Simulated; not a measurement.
An input (PBE, scalar-relativistic without spin-orbit coupling, earlier PAW set):

Input:
```yaml
crystal:
  lattice:
    - [0, 2.5415094385, 2.5415094385]
    - [2.5415094385, 0, 2.5415094385]
    - [2.5415094385, 2.5415094385, 0]
  atoms:
    - { symbol: S, position: [0, 0, 0] }
    - { symbol: Mg, position: [0.5, 0.5, 0.5] }
basis: { ecutwfc: 420, ecutrho_ratio: 4, xc_grid: 2, fft_grid_basis: typed }
kpoints: { mp_grid: { grid: [11, 11, 11] } }
hamiltonian:
  xc: pbe
  dispersion: none
  pseudopotentials: { paw: { folder: ./paw }, kind: paw }
scf: { occupations: { method: fermi_dirac, width: 0.05 } }
relax: { f_tol: 0.01, max_steps: 60, cell: { stress_tol: 0.02, p_target: 10 } }
output: { forces: true, stress: true }
checkpoint: { write: state.ck, write_every: 1000 }
```

Problem. Which symmetry and how many k-points will the program report, and about how many plane waves at Γ?

Solution. Space group Fm-3m (ITA 225) with 48 operations, k-points 56 of 1331, and 645 plane waves at Γ.

Load acts through the strain it causes; cell and atoms are relaxed under it. Stability against distortions was not tested. No other phases were tried under pressure. The cell was made from MgS in the rock salt structure (space group Fm-3m, No. 225) by this change: pressure 10 GPa.
